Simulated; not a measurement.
The parent structure is K$_{2}$Se in the anti-fluorite structure (space group Fm-3m, No. 225; a = 7.610 Å). Axes: x, y, z lie along the cube axes.

The values are results of PBEsol, PAW, 420 eV (no SOC), not measurements.

For the base:

The band gap is 2.11 eV and the pressure is 0.01 GPa.

Modification: tensile biaxial strain of 0.50 % in the plane normal to [001], as in epitaxy on a mismatched substrate; the out-of-plane cell vector and the atoms relax.

Problem. What does the calculation give for the band gap and pressure after the change?

Solution. The band gap drops by 0.02 eV to 2.09 eV; the pressure (mean of the normal stresses, compression positive) decreases by 0.12 GPa (0.01 GPa → -0.11 GPa).

No phonon test of stability was made.
